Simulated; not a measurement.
# TiS3, response to strain

The parent structure is TiS3 (space group P2_1/m, No. 11; layered, stacked along the Cartesian z axis).

```xyz
8
Lattice="4.9031 0.0000 0.0000 0.0000 3.3727 0.0000 -1.0896 0.0000 8.6129" Properties=species:S:1:pos:R:3 pbc="T T T"
Ti     0.6797     2.5295     5.6427
Ti     3.1338     0.8432     2.9702
S      4.1393     2.5295     1.4538
S     -0.3258     0.8432     7.1591
S      0.6780     0.8432     3.8617
S      3.1355     2.5295     4.7513
S      1.7260     0.8432     7.1068
S      2.0875     2.5295     1.5061
```

Cartesian axes are those of the cell as printed.

Strains are applied to the cell and any free atomic positions relax; under biaxial strain the out-of-plane vector relaxes too.

Method: PBE-D3(BJ), PAW, 420 eV (no SOC).

Notes on the quantities. pressure: mean of the normal stresses, compression positive.

```csv
variant,pressure,band gap,shortest interatomic distance
base,0.0 GPa,0.23 eV,205.2 pm
"biaxial strain −4.00 %, plane normal [001], relaxed out of plane",4.7 GPa,zero,205.4 pm
"biaxial strain +2.42 %, plane normal [001], relaxed out of plane",-2.31 GPa,0.34 eV,205.1 pm
uniaxial strain ε_xx = −2.02 %,1.14 GPa,0.16 eV,205.2 pm
```

No phonon test of stability was made. All final runs are without spin polarisation. The zero or small gap of TiS3 can change with the level of theory.
